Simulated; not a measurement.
The starting structures come from a database of crystals and need not be the phases stable at ambient conditions.

Evanescent states of ScOF (P4/nmm, not sure to be the ambient phase, 6 atoms a cell, 11.3 Å³ an atom, -5 GPa at this level) along the normal of (001)

Calculation: r2SCAN (plane waves, PAW).

The gap is the functional's own, uncorrected, and κ follows it; spin-orbit coupling is left out. Mid-gap values are interpolated between the computed energies.

Energies count from the valence-band top; κ is the least over a 8×8 mesh across the current.

```tsv
E (eV)	κ (1/Å)	where
0.12	0.317	Γ
0.34	0.350	Γ
0.57	0.378	Γ
0.81	0.401	Γ
1.03	0.421	Γ
1.26	0.438	Γ
1.50	0.453	Γ
1.73	0.466	Γ
1.96	0.476	Γ
2.19	0.485	Γ
2.42	0.492	Γ
2.65	0.497	Γ
2.88	0.500	Γ
3.10	0.502	Γ
3.33	0.503	Γ
3.56	0.501	Γ
3.79	0.498	Γ
4.03	0.493	Γ
4.25	0.486	Γ
4.49	0.476	Γ
4.71	0.375	off Γ
```

Question: How thick must the barrier be to attenuate the transmission by 10^8 when the electrodes' Fermi level lies at 3.33 eV, and what attenuation does that film give at 1.96 eV?

Answer: d = 8 ln 10 / (2 × 0.503) = 18.3 Å. At 1.96 eV it gives 8 × 0.476/0.503 = 7.6 decades.
